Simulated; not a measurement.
```
Ca
1.0
    3.90906     0.00000     0.00000
   -1.95453     3.38535     0.00000
    0.00000     0.00000    38.49600
Ca
12
Direct
  0.00000   0.00000   0.00000
  0.33333   0.66667   0.08333
  0.00000   0.00000   0.16667
  0.33333   0.66667   0.25000
  0.00000   0.00000   0.33333
  0.33333   0.66667   0.41667
  0.00000   0.00000   0.50000
  0.66667   0.33333   0.58333
  0.00000   0.00000   0.66667
  0.66667   0.33333   0.75000
  0.00000   0.00000   0.83333
  0.66667   0.33333   0.91667
```

All values below come from PBE (plane waves to 420 eV, PAW). Spin–orbit coupling is left out. Its k-point mesh 27×27×4, Fermi–Dirac width 0.1 eV.

**Question.** This stack holds a planar fault. Which, and at what energy?

**Answer.** 2 × I1 fault in 2H of Ca (in a parent form that need not be the stable one), layers chhhhhchhhhh; about -5 mJ/m² each.
